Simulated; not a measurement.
Base system: AgCl in the rock salt structure (space group Fm-3m, No. 225).

```yaml
crystal:
  lattice:
    - [0.00000, 2.72374, 2.72374]
    - [2.72374, 0.00000, 2.72374]
    - [2.72374, 2.72374, 0.00000]
  atoms:
    - { symbol: Ag, position: [0.00000, 0.00000, 0.00000] }
    - { symbol: Cl, position: [0.50000, 0.50000, 0.50000] }
```

Cartesian axes are those of the cell as printed.

All numbers come from DFT with PBEsol, PAW potentials and a 420 eV plane-wave cutoff, without spin-orbit coupling.

Strains are applied to the cell and any free atomic positions relax.

One change was made to it. Results:

```tsv
quantity	base	after
valley order (the lowest conduction-band minima on the path, energy above the VBM, named in the base's zone)	Γ 0.72 eV; X along ⟨100⟩ 2.13 eV	Γ 0.69 eV; X along [100] 2.11 eV; X along [001] 2.13 eV
electron mass	0.25 mₑ (at Γ)	0.25 mₑ (at Γ)
pressure (mean of the normal stresses, compression positive)	0.00 GPa	-0.54 GPa
```

### Question
Which change produced these results?
(A) uniaxial strain ε_zz = −1.00 %
(B) uniaxial strain ε_zz = +2.00 %
(C) uniaxial strain ε_zz = +1.00 %
(D) uniaxial strain ε_zz = −3.00 %
(E) uniaxial strain ε_zz = +3.00 %

### Answer
C, uniaxial strain ε_zz = +1.00 %. For comparison, the valley order in the other runs: uniaxial strain ε_zz = −3.00 % gives Γ 0.63 eV; X along [001] 1.94 eV; X along [100] 1.99 eV; uniaxial strain ε_zz = −1.00 % gives Γ 0.69 eV; X along [001] 2.07 eV; X along [100] 2.08 eV; uniaxial strain ε_zz = +3.00 % gives Γ 0.64 eV; X along [100] 2.08 eV; X along [001] 2.12 eV; uniaxial strain ε_zz = +2.00 % gives Γ 0.66 eV; X along [100] 2.10 eV; X along [001] 2.12 eV.

The levels and masses belong to the bands next to the band gap. Masses are band curvatures over ±0.01 Å⁻¹ around the edge. No phonon test of stability was made.
